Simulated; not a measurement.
Functionals compared on the (0001) surface of hexagonal MoN in its 1x1 cell (cut with top plane Mo, bottom plane Mo), outermost plane spacing 1.38 Å in the ideal cut (one of several cuts of this face), with 1 Mo a cell over the bulk's ratio, in the program (plane waves, PAW). The structure was relaxed with PBE; the other rows are single points on it. Cutoff 420 eV.

Model: 9-atom slab, Mo5N4, 11.4 Å thick at the start, 15x15x1 mesh, Fermi-Dirac 0.1 eV, dipole correction, all atoms relaxed; symmetry of the start imposed; no spin, no spin-orbit, no U. These notes are the PBE run's.

```
functional  work function of the top face (eV)  rough cost of the single point
----------  ----------------------------------  ------------------------------
PBE                                       4.76                               –
LDA                                       5.07         roughly 19 core-seconds
PBEsol                                    4.87         roughly 19 core-seconds
RPBE                                      4.61    very roughly 19 core-seconds
```

The program is a quantum-chemistry and plane-wave code.
